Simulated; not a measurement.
Consider the following.

```
CELL_PARAMETERS angstrom
      3.14934     0.00000     0.02110
     -1.57467     2.72741    -0.01055
      0.08100     0.00000    12.08946
ATOMIC_POSITIONS crystal
  Mo 0.66714 0.33428 0.75000
  Mo 0.33286 0.66572 0.25000
  S  0.66011 0.33247 0.37952
  S  0.32765 0.66753 0.87952
  S  0.33989 0.66753 0.62048
  S  0.67235 0.33247 0.12048
```

No spin polarisation.

All numbers come from PBE-D3(BJ) (plane waves to 420 eV, PAW, no spin-orbit coupling). k-mesh 12×12×3 (Γ-centred); smearing 0.05 eV (Fermi–Dirac).

### Question
Predict the space group, band gap and pressure.

### Answer
The space group comes out as C2/c (No. 15), the band gap is 0.78 eV and the pressure (mean of the normal stresses, compression positive) is 0.01 GPa.

The cells carry an imposed strain or load. Stability against distortions was not tested. The cell was made from MoS2 (space group P6_3/mmc, No. 194; layered, stacked along the Cartesian z axis) by this change: tensor shear ε_xz = +0.67 %.

The program is a code for electronic structure.
